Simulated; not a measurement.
**A Mo vacancy (surface) in a 3x3 cell of the 1x1 (110) surface of bcc Mo**

Calculation: PBE (plane waves to 420 eV, PAW).

Set-up: 35 atoms, 6.5 Å thick at the start (thin: gaps and levels are the slab's own); mesh 4x4x1; 0.1 eV smearing; dipole correction on; 9 atoms held, the rest relaxed; start symmetry kept, larger cells not searched; no spin, no spin-orbit, no U.

formation energy against bcc Mo: 1.39 eV
work function of the top face: 4.39 eV
change of the work function: -0.20 eV
change of the step from the bottom to the top vacuum level, against the clean slab: -0.18 eV
energy released by relaxation: 0.23 eV
largest move of a host atom: 0.11 Å
